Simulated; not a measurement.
The reference is Au in the fcc (Cu type) structure (space group Fm-3m, No. 225; a = 4.083 Å; relaxed with 0.1 eV smearing). Axes: x, y, z lie along the cube axes.

Level of theory: PBEsol, no SOC.

Base values:

```
Quantity                         Value
-----------------------------  -------
Shortest interatomic distance  2.887 Å
Pressure                       0.0 GPa
```

One thing is altered: a pure shear with ε_xy = ε_yx = 0.0143; the atoms relax in the strained cell.

Problem. Predict the new shortest interatomic distance.

Solution. The shortest interatomic distance falls by 0.041 Å, from 2.887 Å to 2.846 Å.

Problem. What does the calculation give for the energy relative to the base after the change?

Solution. The energy grows by 1.6 meV/atom.

Problem. How does this affect the pressure?

Solution. The pressure (mean of the normal stresses, compression positive) rises slightly, from 0.0 GPa to 0.1 GPa.

Stability against distortions was not tested.
